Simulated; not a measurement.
## WSi2: energy against strain

WSi2 (MoSi2 type, I4/mmm, 13.675 Å³/atom and stress up to 0.01 GPa in the relaxed cell, c along z) under a strain ε along a (axis x), the other axes held. PBE in a plane-wave DFT program (PAW, default set), 420 eV, 25×25×25 Γ-centred mesh, Fermi-Dirac smearing 0.10 eV; ions are relaxed, or left where forces stay under 0.02 eV/Å, within the symmetry of each cell.

Here s stands for strain and y for E less E0.

| strain (%) | E less E0 (meV/atom) |
|---|---|
| -2.50 | ? |
| -1.00 | 1.82 |
| -0.50 | 0.45 |
| 0.00 | 0.00 |
| 0.50 | 0.45 |
| 1.00 | 1.77 |

Problem. Using a parabola, estimate the missing y at s = -2.50 from the other rows, showing the fit.

Solution. Least squares gives y = 0.001 - 0.0200·s + 1.7943·s². Residuals (row less fit): 0.005, -0.010, -0.001, 0.010, -0.005; standard error 0.011 (degrees of freedom: 2). Twice the quadratic coefficient over the volume, 2 × 1.7943 meV × 10⁴ × 0.1602 / 13.675 Å³, is the elastic constant C11 = about 420 GPa. At the withheld row, y = 0.001 - 0.0200 × (-2.5) + 1.7943 × (-2.5)² = 11.265 meV/atom. The calculation gives 11.72 meV/atom, 0.455 meV/atom above the prediction (3.9 % of the range of y in the table). The row lies outside the fitted rows, so this is an extrapolation. From the scatter of the fitted rows alone, a prediction at this place has a standard error of 0.072 meV/atom, so the miss is 6.3 times that.

A polynomial of degree 3 through the 11 other runs of the series gives 11.73 there, so most of the miss is curvature that the fit leaves out. In a metal these values are sensitive to mesh and smearing; energies are taken to zero smearing, stresses follow the free energy. Spin-orbit coupling is left out, which can shift these values for the heavy elements here. Rows are the converged runs of the series near zero and its far end; series whose fitted rows scatter by over a few per cent of the range, as at a crossing or softening among them, aren't shown in this form, nor equations of state whose B0' disagrees with the runs' pressures. Most that stay on the fit to the last digits aren't either.
